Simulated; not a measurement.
System: antifluorite Be₂C. Method: r²SCAN0 (plane waves, PAW).

Run with plane-wave cutoff 520 eV, 10×10×10 k mesh, Fermi–Dirac smearing 0.01 eV, scalar-relativistic PAW data made under PBE.

The cell is scaled about its equilibrium volume:

```json
[
 {"V (Å³/atom)": "6.312", "P (GPa)": "12.12", "direct gap at Γ (eV)": "6.276", "smallest gap on the k mesh (eV)": "2.862"},
 {"V (Å³/atom)": "6.478", "P (GPa)": "5.77", "direct gap at Γ (eV)": "6.215", "smallest gap on the k mesh (eV)": "2.841"},
 {"V (Å³/atom)": "6.707", "P (GPa)": "-1.89", "direct gap at Γ (eV)": "6.133", "smallest gap on the k mesh (eV)": "2.813"},
 {"V (Å³/atom)": "6.810", "P (GPa)": "-4.99", "direct gap at Γ (eV)": "6.097", "smallest gap on the k mesh (eV)": "2.800"},
 {"V (Å³/atom)": "6.977", "P (GPa)": "-9.54", "direct gap at Γ (eV)": "6.040", "smallest gap on the k mesh (eV)": "2.780"}
]
```

The fundamental gap (2.82 eV at the equilibrium volume, on the SCF mesh) lies elsewhere than Γ–Γ.
